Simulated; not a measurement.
TlBr under load (space group P4/mmm), r2SCAN+D4 with spin-orbit coupling, rigid bands. Condition of this run: biaxial stress xx = yy = -2 GPa (compression positive) (the target of the relaxation). Band gap 1.91 eV, N_c = 5.74e18 cm⁻³ and N_v = 2.47e19 cm⁻³ at 300 K, conductivity masses along z (a = (4.23, 0.00, 0.00) Å; b = (0.00, 4.23, 0.00) Å; c = (0.00, 0.00, 3.95) Å) of 0.321 mₑ (electrons) and 0.777 mₑ (holes). Take k_BT = 0.02585 eV.

### Question
Find the intrinsic carrier density and the intrinsic Fermi level.

### Answer
n_i = √(N_c N_v) exp(−E_g/2k_BT) = 1.19e19 × exp(−36.94) = 1.1e3 cm⁻³. The level lies (k_BT/2) ln(N_v/N_c) = 19 meV from mid-gap (positive towards the conduction band). Each 0.1 eV added to the gap lowers n_i by a factor of 6.9.

### Question
What built-in voltage has an abrupt junction with N_A = 1e16 and N_D = 1e17 cm⁻³, all dopants ionised?

### Answer
V_bi = E_g/e − (k_BT/e) ln(N_c N_v/(N_A N_D)) = 1.91 − 0.02585 × 11.86 = 1.60 V, for the computed gap.

### Question
What thermal injection velocity √(2k_BT/πm) limits a ballistic channel along the direction named?

### Answer
9.50e6 cm/s for electrons and 6.10e6 cm/s for holes, a ratio of √(m_h/m_e) = 1.56, for dilute carriers.

Rigid bands with the computed gap; masses take one relaxation time for all states. Geometry: cell and atoms relaxed with r2SCAN+D4.
